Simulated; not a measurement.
## A computed series for CsPbBr3: response to strain

Base system: CsPbBr₃ in the cubic perovskite structure (space group Pm-3m, No. 221).

```yaml
crystal:
  lattice:
    - [6.00277, 0.00000, 0.00000]
    - [0.00000, 6.00277, 0.00000]
    - [0.00000, 0.00000, 6.00277]
  atoms:
    - { symbol: Cs, position: [0.00000, 0.00000, 0.00000] }
    - { symbol: Pb, position: [0.50000, 0.50000, 0.50000] }
    - { symbol: Br, position: [0.00000, 0.50000, 0.50000] }
    - { symbol: Br, position: [0.50000, 0.50000, 0.00000] }
    - { symbol: Br, position: [0.50000, 0.00000, 0.50000] }
```

Cartesian axes are those of the cell as printed.

Strains are applied to the cell and any free atomic positions relax; under biaxial strain the out-of-plane vector relaxes too; under stress the whole cell relaxes.

Computed with DFT with PBE, PAW potentials and a 420 eV plane-wave cutoff, no spin-orbit coupling, earlier PAW set.

```csv
change,shortest interatomic distance,gap character,band gap
base,3.001 Å,–,1.79 eV
"biaxial strain +2.31 %, plane normal [111], relaxed out of plane",3.020 Å,direct at T,1.75 eV
uniaxial strain ε_yy = −1.07 %,2.969 Å,direct at A,1.73 eV
uniaxial strain ε_zz = +5.95 %,3.001 Å,direct at A,1.74 eV
"uniaxial stress, 1 GPa tension along x",2.990 Å,direct at A,1.73 eV
tensor shear ε_xy = +1.06 %,3.001 Å,direct at T,[?]
tensor shear ε_yz = −2.76 %,3.001 Å,direct at T,1.71 eV
tensor shear ε_xy = +1.85 %,3.001 Å,direct at T,1.74 eV
```

Question: What belongs in the blanks?

Answer: 
- tensor shear ε_xy = +1.06 %, band gap: 1.76 eV

Spin-orbit coupling, missing from the scalar runs, can matter with Pb. Beyond what the load breaks, stability against distortions was not tested. Many cubic perovskites are stable only at high temperature; tilts and polar distortions were not tested. This is not the structure that CsPbBr3 has at room temperature and ambient pressure. k-point labels follow each cell's own Brillouin zone.
